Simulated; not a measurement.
System: MgO2H2 (P-3m1, No. 164). Method: PBEsol (plane waves, PAW).

Numerical settings: plane-wave cutoff 520 eV, 12×12×8 k mesh (along the axes of the cell as run), Fermi–Dirac smearing 0.01 eV, scalar-relativistic PAW data made under PBE.

On both sides of the equilibrium volume: at 7.717 Å³/atom the pressure is 1.08 GPa and the direct gap at Γ 4.487 eV; at 8.032 Å³/atom they are -0.91 GPa and 4.265 eV. The fitted bulk modulus is 49.7 GPa.

Q: Work out the volume deformation potential of this gap and its pressure coefficient, in two ways.

A: a_V = dE_g/d ln V = (4.265 − 4.487)/ln(8.032/7.717) = -5.55 eV. Since dP = −B d ln V, dE_g/dP = −a_V/B = 112 meV/GPa. Straight from the pressures: (4.487 − 4.265)/(1.08 − (-0.91)) = 112 meV/GPa. At this level and over this range the gap at Γ widens under pressure.
